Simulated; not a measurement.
Response to strain in ZnSe

The reference is ZnSe in the zinc blende structure (space group F-43m, No. 216; a = 5.733 Å). Axes: x, y, z lie along the cube axes.

Strains are applied to the cell and any free atomic positions relax; under stress the whole cell relaxes.

All numbers come from DFT with PBE, PAW potentials and a 420 eV plane-wave cutoff, spin-orbit coupling left out.

Notes on the quantities. energy relative to the base: free energy F.

```json
[
 {"variant": "base", "band gap": "1.15 eV", "energy relative to the base": "0 meV/atom", "pressure": "-0.01 GPa"},
 {"variant": "isotropic strain −3.01 %", "band gap": "1.52 eV", "energy relative to the base": "+38 meV/atom", "pressure": "?"},
 {"variant": "uniaxial strain ε_xx = −0.59 %", "band gap": "1.16 eV", "energy relative to the base": "+0.2 meV/atom", "pressure": "?"},
 {"variant": "uniaxial strain ε_yy = +1.39 %", "band gap": "1.08 eV", "energy relative to the base": "?", "pressure": "-0.77 GPa"},
 {"variant": "uniaxial stress, 1 GPa compression along z", "band gap": "1.10 eV", "energy relative to the base": "?", "pressure": "–"}
]
```

Task: Some entries are withheld; estimate them.

Result: 
- isotropic strain −3.01 %, pressure: 6.39 GPa
- uniaxial strain ε_xx = −0.59 %, pressure: 0.33 GPa
- uniaxial strain ε_yy = +1.39 %, energy relative to the base: +1.1 meV/atom
- uniaxial stress, 1 GPa compression along z, energy relative to the base: +1.7 meV/atom

Beyond what the load breaks, stability against distortions was not tested.
